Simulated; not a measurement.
Consider a (10-10) superlattice of 2 layers of CdSe and 6 of MgTe (both in the wurtzite type), in-plane lattice that of MgTe; the cell holds Cd4Se4Mg12Te12 (MgTe held in this type, which need not be the stable form).

These are PBE (plane waves to 420 eV, PAW) values and carry that method's errors. Spin–orbit coupling is left out; with elements this heavy it can move edges by tenths of an eV. Its k-point mesh 5×3×1, Fermi–Dirac width 0.01 eV.

### Question
Predict its period and gap.

### Answer
| Item | Result |
|---|---|
| period | 31.11 Å |
| in-plane lattice vector | 4.609 Å |
| strain of bulk CdSe held on this lattice, in plane and along the normal | +5.14 and +4.82 %, then -4.85 % |
| PBE gap of the superlattice over the mesh and listed points off it | 1.20 eV |
